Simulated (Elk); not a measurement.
A self-consistent single point of Y (P-3m1, 2 atoms in the cell) with Elk.

Computed with PBE, all-electron FP-LAPW, Elk's shipped species files, default APW+lo basis run with Elk.

```yaml
crystal:
  lattice:
    - [1.81953, -3.15151, 0.00000]
    - [1.81953, 3.15151, 0.00000]
    - [0.00000, 0.00000, 5.71281]
  atoms:
    - { symbol: Y, position: [0.33333, 0.66667, 0.25875] }
    - { symbol: Y, position: [0.66667, 0.33333, 0.75000] }
```

Reference input (self-consistent single point, DFT, PBE, all-electron FP-LAPW, Elk's shipped species files, default APW+lo basis): xctype = 20; rgkmax = 7; stype = 3; swidth = 0.00367493 Ha; ngridk = 5 5 3. This run's input differs from it in these lines:

```diff
@@ -14,2 +14,8 @@
   0.00367493
+
+epspot
+  3.7e-16
+
+epsengy
+  3.7e-14
```

Log, with long lists cut:

```
│ Self-consistent loop started │
│ Loop number : 1 │
 total energy                :     -6773.64985702
│ Loop number : 2 │
 total energy                :     -6773.66103687
RMS change in Kohn-Sham potential (target) :   0.1251489952     (  0.3700000000E-15)
Absolute change in total energy (target)   :   0.1117984555E-01 (  0.3700000000E-13)
│ Loop number : 3 │
 total energy                :     -6773.53941434
RMS change in Kohn-Sham potential (target) :   0.1124830472     (  0.3700000000E-15)
Absolute change in total energy (target)   :   0.1188275711     (  0.3700000000E-13)
│ Loop number : 4 │
   [... lines left out ...]
Absolute change in total energy (target)   :   0.1041571522E-06 (  0.3700000000E-13)
│ Loop number : 198 │
 total energy                :     -6771.56263530
RMS change in Kohn-Sham potential (target) :   0.1568501568E-08 (  0.3700000000E-15)
Absolute change in total energy (target)   :   0.3680725058E-07 (  0.3700000000E-13)
│ Loop number : 199 │
 total energy                :     -6771.56263532
RMS change in Kohn-Sham potential (target) :   0.1154633776E-08 (  0.3700000000E-15)
Absolute change in total energy (target)   :   0.2865544957E-07 (  0.3700000000E-13)
│ Loop number : 200 │
Reached self-consistent loops maximum

Energies :
 Fermi                       :     0.220201628377
 total energy                :     -6771.56263532

Density of states at Fermi energy :    135.3197259
 (states/Hartree/unit cell)

Estimated indirect band gap :   0.1058600599E-02
 from k-point     12 to k-point      3
Estimated direct band gap   :   0.5677758759E-02
 at k-point     11

Charges :
 core                        :    56.00000000
 valence                     :    22.00000000
 interstitial                :    4.451491379
 muffin-tins (core leakage)
  species :    1 (Y)
   atom    1                 :    36.77425431     (  0.9003183486E-05)
   atom    2                 :    36.77425431     (  0.9003183486E-05)
 total in muffin-tins        :    73.54850862
 total calculated charge     :    78.00797075
 total charge                :    78.00000000
 error                       :   0.7970751831E-02

│ Self-consistent loop stopped │
```

The run ended unconverged after 200 iterations, because the thresholds asked for are tighter than double-precision arithmetic can resolve at a total energy of this size. The energy itself had long settled. Yttrium is a metal: the small band gaps in the log are an artefact of the coarse 5 × 5 × 3 k-mesh. 

The starting cell has typed, rounded lattice constants, without a prior relaxation at this level. Its lattice was rescaled by up to half a per cent. One atom was moved a little off its site on purpose. Values depend on the basis (sphere radii, cutoffs, local orbitals), which need not be converged.

Cost on one core of a shared machine: roughly 40 s.
